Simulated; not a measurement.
# PbI₂ (P3m1, No. 156, 21 atoms in the cell; start mp-567246)

The numbers are results of PBE-D3(BJ) (PAW), not measurements.

Cell: relaxed at this level.

For PbI₂ (P3m1, No. 156, 21 atoms in the cell; start mp-567246), the interlayer binding energy is 12.5 meV/Å² and the layer repeat distance comes out as 6.984 Å. The gap between the layers is 3.204 Å.

Note: a polar monolayer was run without dipole correction; the relaxation could not lower the start's symmetry, so the cell can be a saddle point above a distorted one.

Spin–orbit coupling is not included; it can shift volumes and moduli of such heavy elements.

The computed numbers hold no vibrational or temperature effects.

A start named mp-… is a Materials Project structure, which need not be a measured phase.

The program is a quantum-chemistry and plane-wave code.
